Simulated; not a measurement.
Where the default PAW files enter, the runs use the earlier of the program's two default sets.

Given:

```
Al2O3
1.0
    4.80503     0.00000     0.00000
    2.40252     4.58684     0.00000
    2.40252     1.25840     3.96644
Al O
4 6
Cartesian
  2.40252   2.73778   0.58664
  7.20755   3.10746   3.37981
  4.80503   4.77169   1.39658
  4.80503   1.07356   2.56986
  4.06952   2.33446   3.74377
  5.54054   3.51078   0.22268
  3.87353   1.46131   0.99161
  5.73653   4.38393   2.97483
  6.47204   1.84656   2.20590
  3.13802   3.99869   1.76055
```

Space group of this cell: R-3c, corundum. The cell is taken as given; by r2SCAN its mean pressure is -7.1 GPa.

The numbers are results of r2SCAN (plane waves, PAW), not measurements.

The current runs along the normal of the first two printed vectors; no spin-orbit coupling. Scaled by the factor s: both lengths across the current (ions clamped). κ is read at the computed energy nearest mid-gap: 3.465, 3.255 and 3.22 eV above the valence top at s = 0.98, 1.00 and 1.02, on energy steps of 0.33, 0.31 and 0.28 eV. The meshes follow the cell: 8×8×8 and 8×8 across at s = 0.98, 8×8×8 and 8×8 across at s = 1.00, 8×8×8 and 8×6 across at s = 1.02.

```
s     mean pressure (GPa)  slowest mid-gap decay constant κ (1/Å)
----  -------------------  --------------------------------------
0.98                  2.9                                   0.415
1.00                 -7.1                                   0.398
1.02                -15.3                                       ?
```

Question: Take the slope of the slowest mid-gap decay constant κ against ln s from the two given rows, extrapolate to s = 1.02, and say what the run there gives.

Answer: Slope = (0.415 − 0.398) / ln 0.98 = -0.841 1/Å. The line gives 0.398 + (-0.841) × ln 1.02 = 0.381 1/Å. The run gives 0.380 1/Å, 0.001 1/Å under the line. So small a difference may come from the coarse energy steps, and shows no curvature.
